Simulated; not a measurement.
Consider the energy of one form of As over another. The value is E(A) − E(B), in meV per atom.

A: As (F-43m), 4 atoms in the cell; this is a structure built by hand that this text hasn't matched to a measured one, k-point mesh 6×6×6 on the run's own vectors.
```
CELL_PARAMETERS angstrom
      0.00000     4.13716     4.13716
      4.13716     0.00000     4.13716
      4.13716     4.13716     0.00000
ATOMIC_POSITIONS crystal
  As 0.10515 0.10515 0.10515
  As 0.10515 0.68454 0.10515
  As 0.10515 0.10515 0.68454
  As 0.68454 0.10515 0.10515
```

B: As (R-3m), 2 atoms in the cell, k-point mesh 12×12×12 on the run's own vectors.
```
CELL_PARAMETERS angstrom
     -1.89188     3.27682     0.00000
     -3.78375     0.00000     0.00000
     -1.89188     1.09227     3.36787
ATOMIC_POSITIONS crystal
  As 0.76968 0.76968 0.69096
  As 0.23032 0.23032 0.30904
```

All numbers come from an electronic-structure code, plane waves with PAW, the program's default PAW set, cutoff 420 eV, 500 eV for r2SCAN. The structures are at rest with PBE+D3(BJ); other levels are single points on them. HSE06 runs on coarser k-point meshes, mended by the PBE difference between the two meshes. Neutral cells; Fermi-Dirac smearing of at most 0.05 eV in the solids, energies taken to zero width. The lattices are those relaxed with PBE+D3(BJ), so at other levels the solids can be strained, which adds to the spread. A dispersion term (D3(BJ), or D4 for r2SCAN) was computed beside these levels and is taken off wherever the name lacks it. Nuclei at rest; no vibrational terms. No phonons were computed, so the higher form may be unstable once its symmetry is let go.

What value does r2SCAN+D4 give?

251 meV/atom for A less B, so As (R-3m) (B) lies lower.

How does the value move with the functional?


| Level | value (meV/atom) | less r2SCAN+D4 |
|---|---|---|
| PBE+D3(BJ) | 362 | 111 |
| r2SCAN | 186 | -65 |
| HSE06 | 157 | -94 |

The levels span 205 meV/atom, from HSE06 (157) to PBE+D3(BJ) (362).
